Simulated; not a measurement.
# SrRuO3, element substitutions

Base system: SrRuO$_{3}$ (space group I4/mcm, No. 140; a = 5.4820 Å, c = 7.9029 Å; ferromagnetic; a cell from a computed database, its experimental status unchecked).

Each row replaces one element on all its sites; cell and atoms are relaxed within the parent's space group, I4/mcm, so tilts or distortions that would lower the symmetry are left out.

Calculations: DFT with PBEsol, PAW potentials and a 420 eV plane-wave cutoff, no SOC.

```
change   c/a ratio  shortest interatomic distance     density
-------  ---------  -----------------------------  ----------
base         1.442                        1.972 Å  6.62 g/cm³
Sr → Y           …                              …           …
O → S        1.900                        2.219 Å  4.93 g/cm³
Ru → Os      1.383                        1.932 Å  8.98 g/cm³
```

### Question
What belongs in the blanks?

### Answer

- Sr → Y, c/a ratio: 1.391
- Sr → Y, shortest interatomic distance: 1.906 Å
- Sr → Y, density: 6.90 g/cm³

The base's magnetic state is the one reached from the starting moments; the real material's order can differ, and small cells can't hold many antiferromagnetic ones. Whether these cells are dynamically stable was not tested. As relaxed here, YRuO3, SrRuS3 and SrOsO3 are hypothetical phases, not in the database extracts checked. No Hubbard U is applied, and correlation can decide whether such a compound is a metal. Spin-polarised in the final run: base; the other runs are not, so any magnetism in them is left out. SrRuS3 changed shape markedly on relaxing and has left the parent's bonding: its shortest distance is an S–S bond, while the nearest Ru–S distance is 2.288 Å. SrRuS3 has a high density of states at the Fermi level and may be magnetic at this level.
